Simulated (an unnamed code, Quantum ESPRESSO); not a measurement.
A Quantum ESPRESSO input for a self-consistent single point of MnPd (P4/mmm, 2 atoms in the cell) (DFT, LDA (PZ), plane waves, GBRV 1.5 ultrasoft (LDA) pseudopotentials):

```fortran
&control
    calculation = 'scf'
    prefix = 'run'
    outdir = './work'
    pseudo_dir = './'
    tprnfor = .true.
    tstress = .true.
/
&system
    ibrav = 0
    celldm(1) = 5.671200381
    nat = 2
    ntyp = 2
    ecutwfc = 50
    ecutrho = 400
    occupations = 'smearing'
    smearing = 'fd'
    degauss = 0.0073499
    nspin = 2
    starting_magnetization(1) = 0.267
/
&electrons
    conv_thr = 1.0d-10
    mixing_beta = 0.3
/
ATOMIC_SPECIES
Mn    54.9380  mn_lda_v1.5.uspp.F.UPF
Pd   106.4200  pd_lda_v1.4.uspp.F.UPF
ATOMIC_POSITIONS alat
Mn    0.000000000    0.000000000    0.000000000
Pd    0.500000000    0.500000000    0.557047986
K_POINTS automatic
9 9 8  0 0 0
CELL_PARAMETERS alat
   1.000000000     0.000000000     0.000000000
   0.000000000     1.000000000     0.000000000
   0.000000000     0.000000000     1.114095972
```

Write the same calculation as an input for the unnamed code.

This is the input that was run; spellings and numerical settings could be chosen otherwise.

Unnamed-code input:
```yaml
crystal:
  lattice:
    - [3.001070, 0.000000, 0.000000]
    - [0.000000, 3.001070, 0.000000]
    - [0.000000, 0.000000, 3.343480]
  atoms:
    - { symbol: Mn, position: [0.000000, 0.000000, 0.000000], spin: 4.0 }
    - { symbol: Pd, position: [0.500000, 0.500000, 0.500000] }
kpoints:
  mp_grid:
    grid: [9, 9, 8]
hamiltonian:
  xc: lda
  pseudopotentials:
    paw: { folder: ./paw }
    kind: paw
magnetization:
  spin_polarized: true
scf:
  occupations:
    method: fermi_dirac
    width: 0.0073 Ry
output:
  forces: true
  eigenvalues: true
  stress: true
```

Basis, cutoffs, solver keys and any potentials are the target program's own. This input uses DFT, LDA (PW92), plane waves, PAW files made with PBE. LDA parametrisations can differ slightly between programs. The width in Ry is rounded to four decimals. Both were run: pressure -11.70 GPa in Quantum ESPRESSO and -11.74 in the unnamed code; size of the net moment 2.21 μB/atom in Quantum ESPRESSO and 2.21 in the unnamed code. Both runs are ferromagnetic: with one Mn atom in the cell, the antiferromagnetic order of the Mn moments known for MnPd can't form. The unnamed code's pressure is the one without its finite-basis correction.

On Quantum ESPRESSO: the starting cell comes from a database of computed structures (which also holds hypothetical and non-ambient phases and stackings), without a prior relaxation at this level. The magnetic order is the one reached from the typed start; others were not searched systematically. With a pressure of about -12 GPa the cell is away from its equilibrium volume at this level.

On the unnamed code: the starting cell comes from a database of computed structures (which also holds hypothetical and non-ambient phases and stackings), without a prior relaxation at this level. The magnetic order is the one reached from the typed start; others were not searched systematically. With a pressure of about -12 GPa the cell is away from its equilibrium volume at this level.
